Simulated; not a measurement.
Related cells compared by their work function (top / bottom face where they differ).

Cell A: a slab of Cu (fcc, Fm-3m) cut along (100), 5 atoms, square cell of 2.57 Å (6.6 Å²), symmetry P4/mmm within 0.02 Å, 7.2 Å thick under 16 Å of vacuum, in-plane vectors held at the crystal's; planes from bottom to top: Cu × 5; all atoms within 0.5 Å of the crystal's sites, in a cell too small to show a reconstruction; spin state with PBE: run without spin, k-point mesh 18×18×1.
```xyz
5
Lattice="2.5661 0.0000 0.0000 0.0000 2.5661 0.0000 0.0000 0.0000 23.2579" Properties=species:S:1:pos:R:3 pbc="T T T"
Cu     0.0000     0.0000     8.0535
Cu     1.2830     1.2830     9.8071
Cu     0.0000     0.0000    11.6290
Cu     1.2830     1.2830    13.4508
Cu     0.0000     0.0000    15.2044
```

Cell B: a slab of Cu (fcc, Fm-3m) cut along (100), 9 atoms, square cell of 2.57 Å (6.6 Å²), symmetry P4/mmm within 0.02 Å, 14.4 Å thick under 16 Å of vacuum, in-plane vectors held at the crystal's; planes from bottom to top: Cu × 9; all atoms within 0.5 Å of the crystal's sites, in a cell too small to show a reconstruction; spin state with PBE: run without spin, k-point mesh 18×18×1.
```yaml
crystal:
  lattice:
    - [2.56607, 0.00000, 0.00000]
    - [0.00000, 2.56607, 0.00000]
    - [0.00000, 0.00000, 30.51589]
  atoms:
    - { symbol: Cu, position: [0.00000, 0.00000, 0.26368] }
    - { symbol: Cu, position: [0.50000, 0.50000, 0.32130] }
    - { symbol: Cu, position: [0.00000, 0.00000, 0.38103] }
    - { symbol: Cu, position: [0.50000, 0.50000, 0.44054] }
    - { symbol: Cu, position: [0.00000, 0.00000, 0.50000] }
    - { symbol: Cu, position: [0.50000, 0.50000, 0.55946] }
    - { symbol: Cu, position: [0.00000, 0.00000, 0.61897] }
    - { symbol: Cu, position: [0.50000, 0.50000, 0.67870] }
    - { symbol: Cu, position: [0.00000, 0.00000, 0.73632] }
```

Plane-wave PAW calculations with the program, its PAW set soft_1, cutoff 500 eV. The structures are at rest with PBE, within the held lattices; other levels are single points on them. Neutral cells; Fermi-Dirac smearing of at most 0.10 eV in the solids, energies taken to zero width. The lattices are those relaxed with PBE, so at other levels the solids can be strained. No structure search was made; lower ones may exist. No correction for cell size. A dispersion term ran beside these levels; it doesn't touch the electrons. Vacuum level less Fermi level; the slabs are metallic.

**Question.** Predict the work function (top / bottom face where they differ) (eV) of each cell with r2SCAN.

**Answer.** 
```
cell  r2SCAN
----  ------
A       4.47
B       4.54
```

With r2SCAN the top face's value of B exceeds that of A by 0.07 eV.
